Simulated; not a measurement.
Band offset of SrO/KF (001) on KF by the potential line-up, from a (001) superlattice of 14 layers of SrO and 6 of KF (both in the rock salt type), in-plane lattice that of KF, to which the bulk SrO of the table is strained too; the cell holds Sr14O14K6F6. Offsets are the edge of KF less that of SrO.

Levels used, each named beside its values: PBE (plane waves to 420 eV, PAW); HSE06 (plane waves to 420 eV, PAW). Geometries and values that name no level are of the first. No spin–orbit coupling; PBE gaps are too small against experiment. Its k-point mesh 6×6×1, Fermi–Dirac width 0.01 eV. HSE06 ran on meshes of its own (5×5×4); its edges and gaps are taken over the mesh and over extra points off it, mostly where PBE has its edges.

```tsv
quantity (eV)	SrO	KF
valence edge over the bulk's mean potential (HSE06)	3.984	-3.119
conduction edge over the same (HSE06)	8.525	4.825
```

In the superlattice the mean electrostatic potential energy in KF lies +3.359 eV against that in SrO (PBE).

Problem. Work out the offsets and the type of alignment.

Solution. Valence: -3.119 − (3.984) + (+3.359) = -3.744 eV. Conduction: 4.825 − (8.525) + (+3.359) = -0.341 eV. At this level the junction is type II (staggered). HSE06 too makes the gaps of wide-gap insulators such as KF much too small, by more than this small conduction offset, so the offset's sign and with it the type may differ in the real junction.
